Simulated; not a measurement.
Surface: C(111) 1x1 surface, 12 top atoms, 3 bilayers, bottom bilayer H-capped and fixed, every top atom capped by H; cell 7.5 x 8.7 Å; about 5 Å thick over the host's atoms, 36 atoms held. These are PBE-D3(BJ) (plane waves to 420 eV, PAW) values and carry that method's errors. Sampling: 2x1x1 k points. The slab states were run without spin polarisation. Slab thickness, cell and mesh are as stated and are not converged limits. No zero-point or entropy terms are included. Each state was relaxed from one prepared geometry.

End state of this step: BH3 exchanges a ligand with a surface C-H group and H2 forms. Atoms near the product:

```
atom    x (Å)   y (Å)   z (Å)
-----  ------  ------  ------
C(1)    1.254   2.172   6.712
H(14)  -0.002  -0.003   7.817
H(15)   1.238   2.161   7.820
H(46)   2.516  -0.001   7.818
H(47)   3.794   2.158   7.819
H(62)   2.516   2.190  10.373
B(a0)   2.515   4.389   8.360
H(a1)   2.478   1.453  10.230
H(a2)   3.524   4.320   9.005
H(a3)   1.508   4.471   9.006
```

### Question
What energy does it take to move H2 into the gas, one a cell, with the surface relaxed behind it, and what are its closest contacts before it leaves?

### Answer
0.07 eV. Its closest contacts to the rest of the cell: H(62)...H(a2) 2.72 Å, H(a1)...H(15) 2.80 Å, H(a1)...H(46) 2.82 Å.

Here BH3 is the monomer.
